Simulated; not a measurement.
A 65-atom cell of C on the Sb site + 1 H in zinc-blende GaSb, charge 0, off equilibrium (a step of a relaxation). The numbers are results of PBE, PAW (plane waves to 420 eV), not measurements. 2×2×2 shifted k-points, no spin polarisation. The relaxation began from host sites, with small random moves. Other starts of this defect can end lower.

```
65
Lattice="12.425 0.000 0.000 0.000 0.000 -12.425 0.000 12.425 0.000" Properties=species:S:1:pos:R:3 pbc="T T T"
Ga     0.013    -0.001     0.014
Ga     0.073     3.194    -3.002
Ga     2.928     3.273    -0.207
Ga     3.116    -0.001    -3.099
C      1.738     4.880    -1.409
Sb     1.576     1.595    -4.619
Sb     4.632     1.584    -1.553
Sb     4.611     4.671    -4.612
Ga     0.176     6.034    -0.225
Ga     0.000     9.314    -3.110
Ga     3.116     9.308    -0.003
Ga     2.856     5.979    -2.902
Sb     1.554    10.870    -1.552
Sb     1.560     7.726    -4.617
Sb     4.607     7.716    -1.578
Sb     4.659    10.869    -4.658
Ga    -0.012     0.018    -6.199
Ga    -0.003     3.114    -9.329
Ga     3.121     3.117    -6.209
Ga     3.111     0.017    -9.336
Sb     1.556     4.659    -7.767
Sb     1.557     1.600   -10.910
Sb     4.659     1.553    -7.763
Sb     4.623     4.652   -10.907
Ga     0.015     6.226    -6.215
Ga    -0.004     9.308    -9.328
Ga     3.107     9.301    -6.198
Ga     3.104     6.220    -9.330
Sb     1.557    10.880    -7.761
Sb     1.540     7.735   -10.913
Sb     4.657     7.765    -7.768
Sb     4.658    10.872   -10.873
Ga     6.202     0.013     0.009
Ga     6.201     3.111    -3.109
Ga     9.314     3.122     0.013
Ga     9.327     0.014    -3.126
Sb     7.758     4.663    -1.552
Sb     7.758     1.559    -4.658
Sb    10.895     1.580    -1.518
Sb    10.904     4.692    -4.625
Ga     6.196     6.224     0.000
Ga     6.195     9.303    -3.099
Ga     9.331     9.306     0.003
Ga     9.311     6.226    -3.099
Sb     7.770    10.878    -1.551
Sb     7.761     7.768    -4.660
Sb    10.902     7.739    -1.556
Sb    10.877    10.874    -4.658
Ga     6.211    -0.007    -6.215
Ga     6.200     3.106    -9.327
Ga     9.331     3.091    -6.199
Ga     9.317    -0.001    -9.320
Sb     7.772     4.665    -7.761
Sb     7.766     1.558   -10.870
Sb    10.877     1.559    -7.770
Sb    10.916     4.673   -10.918
Ga     6.192     6.213    -6.197
Ga     6.211     9.320    -9.318
Ga     9.317     9.318    -6.212
Ga     9.332     6.220    -9.337
Sb     7.768    10.871    -7.766
Sb     7.762     7.767   -10.874
Sb    10.872     7.764    -7.764
Sb    10.873    10.873   -10.872
H      2.346     5.436    -0.675
```

Task: Which atoms (counted from 1) feel the largest forces, and how much energy is released by the end of this relaxation?

Result: 
| atom | Fx | Fy | Fz | size (eV/Å) |
|---|---|---|---|---|
| H65 | 0.38 | 0.32 | 0.42 | 0.65 |
| Ga3 | -0.33 | 0.25 | -0.32 | 0.52 |
| Ga9 | 0.24 | -0.31 | -0.32 | 0.51 |
| Ga12 | -0.21 | -0.19 | 0.20 | 0.35 |
Relaxation lowers the energy by 0.70 eV.
